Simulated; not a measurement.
N on monolayer 1H WS2, one in a 3x3 cell, energies for each (79.2 Å²). Energies are against ½ N2(g), without zero-point or thermal terms; each row is named by its start.

Host crystal: monolayer 1H WS2, with a band gap (PBE, scalar-relativistic without spin-orbit coupling).

All values below come from PBE (plane waves to 420 eV, PAW).

Problem. Which site binds most strongly?
(A) top S
(B) bridge S-S (span 3.2 Å)

Solution. A, top S. Adsorption energies: top S 3.99 eV; bridge S-S (span 3.2 Å) 5.12 eV.
